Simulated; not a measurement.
```xyz
80
Lattice="8.0880 8.0874 -0.0395 -8.0427 8.0422 0.0000 -0.0196 -0.0196 8.0642" Properties=species:S:1:pos:R:3 pbc="T T T"
Sr    -4.0945     3.9508     0.0706
Ba    -4.0648     3.9759     4.0638
Ba    -4.0414     8.0245     0.0215
Ba    -4.0513     8.0108     4.0486
Ba    -0.0415    -0.0233     0.0305
Ba    -0.0537    -0.0377     4.0644
Ba    -0.0276     4.0011     0.0219
Sr    -0.0821     3.9458     4.0889
Ba    -0.0009     8.0344     0.0106
Ba    -0.0131     8.0268     4.0453
Ba     0.0035    12.0694     0.0023
Ba    -0.0048    12.0601     4.0358
Ba     4.0087     4.0232     0.0101
Ba     4.0046     4.0143     4.0432
Sr     3.9828     8.0100     0.0435
Sr     3.9768     7.9964     4.0800
Ti    -2.0844     5.9241     2.0889
Ti    -2.1008     5.9180     6.1237
Ti    -2.0771     9.9881     2.0779
Ti    -2.0873     9.9780     6.1097
Ti     1.9105     1.9539     2.1045
Ti     1.9046     1.9363     6.1108
Ti     1.9453     5.9717     2.0965
Ti     1.9332     5.9608     6.1001
Ti     1.9937     9.9794     2.0676
Ti     1.9865     9.9769     6.1167
Ti    -6.1133     5.9372     2.0904
Ti    -6.1157     5.9217     6.1463
Ti     5.9485     6.0112     2.0717
Ti     5.9405     6.0023     6.1069
Ti    -2.1288     1.9223     2.0961
Ti    -2.1457     1.9136     6.1379
O     -1.9661     6.0423    -0.0747
O     -1.9639     6.0274     3.9571
O     -1.9541    10.1135    -0.0806
O     -1.9559    10.1043     3.9523
O      2.0286     2.0717    -0.0790
O      2.0154     2.0715     3.9669
O      2.0844     6.1071    -0.0897
O      2.0861     6.1214     3.9561
O      2.1408    10.1058    -0.0859
O      2.1142    10.0736     3.9357
O     -5.9748     6.0524    -0.0546
O     -6.0051     6.0371     3.9645
O      6.0502     6.1428    -0.0895
O      6.0471     6.1341     3.9404
O     -2.0163     2.0576    -0.0670
O     -2.0121     2.0423     3.9622
O     -1.9849     4.0685     1.9810
O     -1.9781     4.0601     5.9878
O     -1.9688     8.1240     1.9751
O     -1.9792     8.1119     6.0068
O     -6.0054     8.1253     1.9886
O     -6.0149     8.1104     6.0129
O      2.0465     4.1052     1.9970
O      2.0255     4.0960     5.9742
O      2.1187     8.1190     1.9466
O      2.1077     8.1144     5.9974
O      2.1088    12.1622     1.9159
O      2.0950    12.1471     6.0208
O     -1.9682    12.1787     1.9672
O     -1.9759    12.1691     5.9979
O      6.0522     8.1470     1.9363
O      6.0453     8.1359     5.9741
O     -3.9491     6.0405     1.9619
O     -3.9633     6.0369     6.0240
O     -3.9411    10.1038     1.9799
O     -3.9503    10.0922     6.0019
O      0.0471     2.0634     2.0101
O      0.0403     2.0576     5.9791
O      0.0794     6.0673     1.9899
O      0.0663     6.0497     5.9801
O      0.1150    10.1002     1.9609
O      0.1060    10.0919     6.0059
O      0.1044    14.1448     1.9468
O      0.0992    14.1327     5.9990
O      4.0910     6.1315     1.9567
O      4.0838     6.1210     5.9841
O      4.1058    10.1304     1.9022
O      4.0928    10.1113     5.9923
```

Level of theory: PBE (plane waves to 420 eV, PAW). Scalar-relativistic, without spin–orbit coupling; the runs are not spin-polarised; PBE gaps are too small against experiment. Its k-point mesh 2×2×3, Fermi–Dirac width 0.01 eV.

**Question.** Give the composition and order of this alloy cell, and its volume, bond lengths and gap.

**Answer.** A 80-atom cell of (Sr,Ba)TiO3 started in the perovskite structure, site fractions Sr 0.250, Ba 0.750, short-range order 0.00 among the nearest mixed sites of the first mixed sublattice (0 is random, a negative value favours unlike neighbours), space group P1 at the end.
| Quantity | Value |
|---|---|
| volume per atom | 13.11 Å³ |
| Ba–O bonds (within 1.22 times the sum of covalent radii) | 2.862 Å on average, from 2.759 to 2.995 (144) |
| Ba–Ti contacts, not bonds (within 1.22 times the sum of covalent radii) | 3.499 Å on average, from 3.408 to 3.623 (96) |
| O–Ti bonds (within 1.22 times the sum of covalent radii) | 2.023 Å on average, from 1.856 to 2.206 (96) |
| O–Sr bonds (within 1.22 times the sum of covalent radii) | 2.831 Å on average, from 2.666 to 3.074 (48) |
| check of the structure type | not passed: over a tenth of the atoms count other neighbours than the ideal type within 1.2 times their shortest bond (scaled by covalent radii), so no mixing enthalpy is given; the cell is still a perovskite, with Ti moved off the centres of its O octahedra |
| PBE gap over the mesh and listed points off it | 2.53 eV |
